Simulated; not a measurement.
# Element substitutions in Bi2SO2

The parent structure is Bi2SO2 (space group Pnnm, No. 58; a = 3.823 Å, b = 11.907 Å, c = 3.819 Å; relaxed here from a computed database's cell, its experimental status unchecked).

Each row replaces one element on all its sites; cell and atoms are relaxed.

Method: PBEsol, no spin-orbit coupling.

| change | band gap | volume per atom |
|---|---|---|
| base | 0.77 eV | 17.39 Å³ |
| O → Se | 0.40 eV | 28.99 Å³ |
| O → C | zero | 17.88 Å³ |
| S → Te | zero | 19.87 Å³ |

Spin-orbit coupling, missing from the scalar runs, can matter with Bi and Te. No phonon test of stability was made. As relaxed here, Bi2Se2S and Bi2C2S are hypothetical phases, not in the database extracts checked. Bi2TeO2 relaxed to the tetragonal I4/mmm structure known for the real compound Bi2O2Te. All final runs are without spin polarisation. Bi2Se2S (to Immm), Bi2C2S (to I4/mmm) and Bi2TeO2 (to I4/mmm) changed shape or symmetry markedly on relaxing and may have left the parent's structure type. The zero gap of Bi2TeO2 belongs to this level of theory: in experiment the compound is a narrow-gap semiconductor.
